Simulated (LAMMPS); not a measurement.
One boundary with several potentials: a twist boundary about [110] in W (bcc), boundary plane (110), in-plane axes [1-11] of one grain along [-111] of the other, Σ3.

The levels:
- EAM-type W_zhou.eam.alloy: classical force field (static), pair style eam/alloy, file W_zhou.eam.alloy (LAMMPS); Zhou et al, Acta Mater, 49, 4005 (2001)
- MEAM WL.meam: classical force field (static), pair style meam, file WL.meam (LAMMPS); Lee, Baskes, Kim, Cho. Phys. Rev. B, 64, 184102 (2001)
- SNAP W_2940_2017_2.snap: machine-learned potential (static), pair style snap, file W_2940_2017_2.snap (LAMMPS); Wood, M. A. and Thompson, A. P. "Quantum-Accurate Molecular Dynamics Potential for Tungsten" arXiv:1702.07042 [physics.comp-ph]

```
potential                      energy  excess volume  lattice constant
-------------------------  ----------  -------------  ----------------
EAM-type W_zhou.eam.alloy  0.759 J/m²         0.09 Å           3.165 Å
MEAM WL.meam               0.738 J/m²         0.05 Å           3.164 Å
SNAP W_2940_2017_2.snap    0.896 J/m²         0.10 Å           3.180 Å
```
